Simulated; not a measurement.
# Response to strain in CdSe

The parent structure is CdSe in the zinc blende structure (space group F-43m, No. 216; a = 6.196 Å). Axes: x, y, z lie along the cube axes.

Strains are applied to the cell and any free atomic positions relax; under biaxial strain the out-of-plane vector relaxes too.

Levels (PAW): PBE (420 eV, no SOC); PBEsol (420 eV, no SOC).

The base cell above is that of PBE; each level relaxes its own structures.

Notes on the quantities. energy relative to the base: free energy F.

```csv
case,"energy relative to the base, PBE","energy relative to the base, PBEsol"
"biaxial strain −1.42 %, plane normal [110], relaxed out of plane",+2.7 meV/atom,+2.7 meV/atom
isotropic strain −0.30 %,+0.3 meV/atom,+0.4 meV/atom
isotropic strain +1.46 %,+7.6 meV/atom,+8.3 meV/atom
```

The two levels differ by at most about 0.7 meV/atom. They put the cases in the same order.

Whether these cells are dynamically stable was not tested.
